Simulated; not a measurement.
Computed with r2SCAN, no spin-orbit coupling.

One of the cells below gave these results:

- Pressure (mean of the three normal stresses): 24.2 GPa
- Band gap: zero

Cell A:

```yaml
crystal:
  lattice:
    - [3.04458, 0.00000, 0.00000]
    - [0.00000, 3.04458, 0.00000]
    - [1.52229, -1.52229, 2.26075]
  atoms:
    - { symbol: C, position: [0.00000, 0.00000, 0.00000] }
    - { symbol: Ta, position: [0.50000, 0.50000, 0.00000] }
```

Cell B:

```yaml
crystal:
  lattice:
    - [0.00000, 2.23115, 2.13544]
    - [2.23115, 0.00000, 2.13544]
    - [2.23115, 2.23115, 0.00000]
  atoms:
    - { symbol: C, position: [0.00000, 0.00000, 0.00000] }
    - { symbol: Ta, position: [0.50000, 0.50000, 0.50000] }
```

Cell C:

```yaml
crystal:
  lattice:
    - [0.00000, 2.26998, 2.26998]
    - [2.26998, 0.00000, 2.26998]
    - [2.26998, 2.26998, 0.00000]
  atoms:
    - { symbol: C, position: [0.00000, 0.00000, 0.00000] }
    - { symbol: Ta, position: [0.50000, 0.50000, 0.50000] }
```

Which cell is it?

Cell A, rocksalt TaC compressed in the plane, which lowers its symmetry to space group I4/mmm (No. 139). The others: cell B has pressure 17.8 GPa and band gap zero; cell C has pressure -15.7 GPa and band gap zero.

All three are strained cells of rocksalt TaC, not separate phases. In cell A the height was relaxed at fixed in-plane strain; cell B is compressed along one axis and cell C stretched evenly, both with the cell held fixed. Stability was not tested.
